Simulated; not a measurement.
## SnSe in the rock salt structure (space group Fm-3m, No. 225)

```yaml
crystal:
  lattice:
    - [0.00000, 3.00959, 3.00959]
    - [3.00959, 0.00000, 3.00959]
    - [3.00959, 3.00959, 0.00000]
  atoms:
    - { symbol: Sn, position: [0.00000, 0.00000, 0.00000] }
    - { symbol: Se, position: [0.50000, 0.50000, 0.50000] }
```

Method: Kohn–Sham DFT with the r2SCAN functional, run with PAW and 500 eV plane waves, no SOC, earlier PAW set. k-mesh 10×10×10 (Γ-centred); smearing 0.05 eV (Fermi–Dirac).

| Quantity | Value |
|---|---|
| Volume per atom | 27.26 Å³ |
| Density | 6.02 g/cm³ |
| Smallest band separation at the sampled k-points | 0.12 eV (close to L, on the line L–W; the bands may cross between the sampled points, so this does not establish a gap) |
| Total energy | -5758.831 eV/atom (σ→0; compares only within this code and set-up) |

Whether these cells are dynamically stable was not tested. The zero or small gap of SnSe can change with the level of theory.
